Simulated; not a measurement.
Functionals compared on a constructed model of the (111) surface of fcc Ag, a pseudomorphic layer of Ge in the host's stacking (bottom of the slab: a bare face, its two planes held), in the program (plane waves, PAW). The structure was relaxed with PBE; the other rows are single points on it. Cutoff 420 eV.

Set-up: 7 atoms, 14.2 Å thick at the start with caps and adatoms; mesh 15x15x1; 0.1 eV smearing; dipole correction on; 2 atoms held, the rest relaxed; start symmetry kept, larger cells not searched; no spin, no spin-orbit, no U. In PBE it is, or lies within 0.01 eV a 1x1 cell of, the lowest of the 2 structures of its composition computed so far; subsurface sites and larger cells were not tried. These notes are the PBE run's.

```csv
functional,work function of the top face (eV),rough cost of the single point
PBE,4.31,–
RPBE,[?],about 13 core-seconds (a rough figure)
```

Problem. Some entries are withheld; supply them.

Solution. 
- RPBE, work function of the top face (eV): 4.21

The program is an electronic-structure code.
